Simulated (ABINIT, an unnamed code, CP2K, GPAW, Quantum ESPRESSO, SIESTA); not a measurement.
**Code comparison for CsPbCl₃ (Pm-3m, 5 atoms in the cell)**

Self-consistent single point.

```
CELL_PARAMETERS angstrom
      5.58442     0.00000     0.00000
      0.00000     5.58442     0.00000
      0.00000     0.00000     5.58442
ATOMIC_POSITIONS crystal
  Cs 0.00000 0.00000 0.00000
  Pb 0.50000 0.50000 0.50000
  Cl 0.00000 0.50000 0.50000
  Cl 0.50000 0.00000 0.50000
  Cl 0.50000 0.50000 0.00000
```

All programs got the same cell, k-point mesh and kind of occupations (some realise fixed ones as a very narrow smearing) (in the unnamed code's words: kpoints.mp_grid.grid = 3 3 3; scf.occupations.method = fixed); potentials, basis and cutoffs are each program's usual ones.

| code | model | pressure (GPa) | k-points | cutoff |
|---|---|---|---|---|
| ABINIT | PBE, norm-conserving pseudopotentials (PseudoDojo nc-sr-05 PBE standard) | 1.76 | 4 | 62 Ry |
| unnamed code | PBE, PAW files | 1.80 | 4 | default |
| CP2K | PBE, GPW, DZVP-MOLOPT-SR-GTH basis, GTH-PBE potentials (GTH_POTENTIALS) | 1.79 | 14 | grid 500 Ry |
| SIESTA | GGA PBE, numerical atomic orbitals DZP, PseudoDojo PBE standard norm-conserving potentials (rewritten from UPF to PSML) | 1.12 | 14 | grid 350 Ry |
| Quantum ESPRESSO | PBE, PseudoDojo standard norm-conserving (PBE) pseudopotentials | 1.76 | 4 | 65 Ry |
| GPAW | PBE, GPAW PAW datasets PBE (gpaw-data 1.0.1) | 1.67 | 4 | 600 eV |

The spread over the programs that give each value: pressure within 0.68 GPa.

The starting cell comes from a database of computed structures (which also holds hypothetical and non-ambient phases and stackings), without a prior relaxation at this level. Its lattice was rescaled by a random factor within 2.5 % of one. On the unnamed code's run: Spin-orbit coupling is off. A gap is left out here, as mesh or smearing make it unsure.

Question: Why do the programs differ, and what cannot be compared?

Answer: Differences of this kind can come from the potentials, where these differ, and from what each basis and cutoff leave unconverged. The valence holds different numbers of electrons (ABINIT 44, the unnamed code 44, CP2K 34, SIESTA 44, Quantum ESPRESSO 44, GPAW 44). The zero of total energies and Fermi levels follows the potentials and each program's conventions, so they are not compared here. CP2K and SIESTA use small atom-centred bases, whose incompleteness enters pressures, forces and empty levels differently from a plane-wave cutoff. The unnamed code's pressure is given at a fixed set of plane waves, as the other plane-wave codes print theirs. The programs reduce the same mesh by symmetry to different extents, which changes the work and not the result.

The shared mesh is coarse (it stands for a supercell whose shortest vector is 17 Å), so the values are not converged in it.

This mesh misses zone-boundary points where a band edge of such crystals can lie, so no gaps are given.

Left out of this page: Elk and FLEUR (not drawn, or without a comparable value).

Keys are those of the unnamed code.
